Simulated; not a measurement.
## A computed series for CoPt: response to strain

Consider CoPt (space group P4/mmm, No. 123; a = 2.697 Å, c = 3.722 Å; ferromagnetic; relaxed with 0.1 eV smearing). Axes: x, y, z lie along a, b, c of the conventional cell.

Strains are applied to the cell and any free atomic positions relax; under biaxial strain the out-of-plane vector relaxes too; under stress the whole cell relaxes.

The values are results of Kohn–Sham DFT with the PBE functional, run with PAW and 420 eV plane waves, no SOC, not measurements.

Notes on the quantities. energy relative to the base: free energy F; pressure: mean of the normal stresses, compression positive.

| variant | energy relative to the base | volume per atom | largest site moment | pressure |
|---|---|---|---|---|
| base | 0 meV/atom | 13.54 Å³ | 1.94 μB | 0.0 GPa |
| biaxial strain +3.13 %, plane normal [001], relaxed out of plane | – | (withheld) | (withheld) | (withheld) |
| isotropic strain +0.26 % | +0.6 meV/atom | 13.64 Å³ | 1.96 μB | -1.7 GPa |
| uniaxial strain ε_xx = −2.42 % | +11 meV/atom | 13.21 Å³ | 1.90 μB | 6.0 GPa |
| uniaxial strain ε_yy = −2.94 % | +17 meV/atom | 13.14 Å³ | 1.89 μB | 7.4 GPa |
| uniaxial strain ε_yy = +4.75 % | +33 meV/atom | 14.18 Å³ | 2.01 μB | -8.7 GPa |
| tensor shear ε_xy = +3.92 % | +17 meV/atom | 13.52 Å³ | 1.95 μB | 0.9 GPa |
| tensor shear ε_xy = −2.11 % | +5.0 meV/atom | 13.53 Å³ | 1.95 μB | 0.3 GPa |
| tensor shear ε_xz = +1.05 % | +2.4 meV/atom | 13.54 Å³ | 1.94 μB | 0.1 GPa |
| uniaxial stress, 1 GPa compression along x | +0.1 meV/atom | 13.52 Å³ | 1.94 μB | – |

Q: Some entries are withheld; estimate them.

A: 
- biaxial strain +3.13 %, plane normal [001], relaxed out of plane, volume per atom: 13.90 Å³
- biaxial strain +3.13 %, plane normal [001], relaxed out of plane, largest site moment: 2.00 μB
- biaxial strain +3.13 %, plane normal [001], relaxed out of plane, pressure: -5.4 GPa

The magnetic state is the one reached from the starting moments; the real material's order can differ, and small cells can't hold many antiferromagnetic ones. Beyond what the load breaks, stability against distortions was not tested.
